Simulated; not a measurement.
Functionals compared on H on the unreconstructed (100) surface of rock-salt NbC (top plane C + Nb), one in a 2x2 cell, started at the site 'hollow C-C-Nb-Nb', in the program (plane waves, PAW). The structure was relaxed with PBE; the other rows are single points on it, each with its references at the same level. Cutoff 420 eV (500 eV for r2SCAN).

Slab: 33 atoms, 6.8 Å thick at the start under the adsorbate (thin: gaps and levels are the slab's own); k 5x5x1, smearing 0.1 eV, dipole-corrected; 16 atoms held, the rest relaxed; held to the start's symmetry, so lower structures may exist; no spin, no spin-orbit, no U, no dispersion correction.

```tsv
functional	adsorption energy against half an H2 molecule, positive if uphill (eV)	work function of the top face (eV)	change of the work function (eV)	rough cost of the single point
PBE	0.85	4.09	0.50	–
RPBE	0.97	3.95	0.52	around 2.4 core-minutes (rough)
```

The program is a code for electronic structure.
